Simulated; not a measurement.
The parent structure is AlAs in the zinc blende structure (space group F-43m, No. 216; a = 5.728 Å).

The other end (x = 1) is GaAs in the zinc blende structure (space group F-43m, No. 216): 23.71 Å³/atom, gap 0.16 eV.

Method: PBE, no spin-orbit coupling.

Ga replaces a fraction x of Al; each row is one arrangement (x, atoms in the cell, starting space group or random), fully relaxed.

One change was made to it. Results:

```csv
quantity,base,after
"gap character (in this cell's own zone, which can be folded)",–,direct at Γ
volume per atom,23.50 Å³,23.64 Å³
```

Problem. Name the change that was made.
(A) x(Ga) = 0.667, 6 atoms, Imm2
(B) x(Ga) = 0.25, 8 atoms, P-4m2
(C) x(Ga) = 0.25, 8 atoms, Amm2
(D) x(Ga) = 0.25, 8 atoms, P-43m

Solution. A, x(Ga) = 0.667, 6 atoms, Imm2. For comparison, the volume per atom in the other runs: x(Ga) = 0.25, 8 atoms, Amm2 gives 23.55 Å³; x(Ga) = 0.25, 8 atoms, P-43m gives 23.55 Å³; x(Ga) = 0.25, 8 atoms, P-4m2 gives 23.55 Å³.

Each cell is one ordered arrangement of few atoms, which overstates ordering effects compared with a random alloy. No phonon test of stability was made. The zero or small gap of GaAs can change with the level of theory. Labels are those of the standard path for the cell's own space group.
